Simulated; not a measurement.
AlP under load (space group I-4m2), the program with PBE with spin-orbit coupling, rigid bands. Condition of this run: biaxial stress in (001) of 2.8 GPa (compression positive) (the target of the relaxation). Band gap 1.39 eV, N_c = 1.16e19 cm⁻³ and N_v = 2.98e19 cm⁻³ at 300 K, conductivity masses along z (a = (0.00, 2.68, 2.79) Å; b = (2.68, 0.00, 2.79) Å; c = (2.68, 2.68, 0.00) Å) of 0.276 mₑ (electrons) and 0.686 mₑ (holes). Take k_BT = 0.02585 eV.

### Question
A film of it is 2 nm thick, with its normal along the direction named. Estimate the confinement energies in an infinite well.

### Answer
ħ²π²/(2m t²) = 0.376 eV·nm²/(m/mₑ × t²) gives 341 meV for electrons and 137 meV for holes, so the gap would widen to about 1.87 eV. Finite barriers and nonparabolic bands lower this, and with several valleys or bands the heaviest mass along the normal sets the lowest level, not this average.

### Question
Find the intrinsic carrier density and the intrinsic Fermi level.

### Answer
n_i = √(N_c N_v) exp(−E_g/2k_BT) = 1.86e19 × exp(−26.88) = 3.9e7 cm⁻³. The level lies (k_BT/2) ln(N_v/N_c) = 12 meV from mid-gap (positive towards the conduction band). Each 0.1 eV added to the gap lowers n_i by a factor of 6.9.

### Question
What built-in voltage has an abrupt junction with N_A = 1e16 and N_D = 1e18 cm⁻³, all dopants ionised?

### Answer
V_bi = E_g/e − (k_BT/e) ln(N_c N_v/(N_A N_D)) = 1.39 − 0.02585 × 10.45 = 1.12 V, for the computed gap.

Rigid bands with the computed gap; masses take one relaxation time for all states. Geometry: cell and atoms relaxed with PBEsol.
